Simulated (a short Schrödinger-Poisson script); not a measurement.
## Symmetric double-gate stack, SiO2 on p-type GaN

Stack: symmetric double-gate stack, SiO2 on p-type GaN, at 400 K.

```tsv
layer	material	thickness (nm)	Na (cm⁻³)
1	SiO2	1.5	-
2	GaN	10	6e17
3	SiO2	1.5	-
```

The device is made up for the run: typed textbook-type constants, with dimensions and the other settings drawn at random. SiO2: permittivity 3.9, conduction-band edge (eV) 3.2, gap (eV) 9, electron mass (mₑ) 0.5. GaN: permittivity 9.5, conduction-band edge (eV) 0, gap (eV) 3.43, Nv at 300 K (cm⁻³) 4.6e19.

Channel valleys (confinement mass, in-plane density-of-states mass, number): Γ 0.2, 0.2, 1. At the gates, both at one voltage, the conduction-band edge of layer 1 lies 3.73 eV − eVg above the Fermi level of the channel. Gaps are held at their typed values at every temperature. Mesh 0.03 nm at interfaces.

Solved with a short Schrödinger-Poisson script written for these runs: 1D Poisson equation in equilibrium, electrons quantum, Hartree (BenDaniel-Duke, 12 states a valley, the channel's in-plane mass for all, wave functions free to enter the dielectric), parabolic valleys, classical holes, full ionisation, no traps, pinning or gate leakage.

```tsv
Vg (V)	electrons (cm⁻²)	C (μF/cm²)	Γ E0 (meV)	Γ E1 (meV)
0.25	2.64e8	< 0.003	329.2	375.4
0.3	1.12e9	0.00529	279.2	325.4
0.35	4.76e9	0.0223	229.5	275.6
0.4	1.98e10	0.0900	180.3	226.4
0.45	7.63e10	0.315	133.7	179.5
0.5	2.42e11	0.792	93.5	138.3
0.55	5.74e11	1.33	62.9	106.0
0.6	1.06e12	1.75	40.7	81.4
0.65	1.65e12	2.03	24.1	62.1
0.7	2.31e12	2.23	11.0	46.3
0.75	3.04e12	2.39	0.2	32.8
0.8	3.80e12	2.51	-9.1	21.0
0.85	4.60e12	2.61	-17.3	10.5
0.9	5.43e12	2.69	-24.7	0.8
0.95	6.28e12	2.76	-31.5	-8.0
1	7.15e12	2.82	-38.0	-16.3
1.05	8.04e12	2.88	-44.1	-24.2
1.1	8.94e12	2.93	-49.9	-31.6
1.15	9.86e12	2.97	-55.6	-38.7
1.2	1.08e13	3.01	-61.1	-45.6
1.25	1.17e13	3.04	-66.5	-52.2
```

Subbands count from the Fermi level. The capacitance is that of both gates.

In real p-type GaN the Mg acceptor is only partly ionised, and so wide a gap doesn't supply an inversion layer without source and drain.
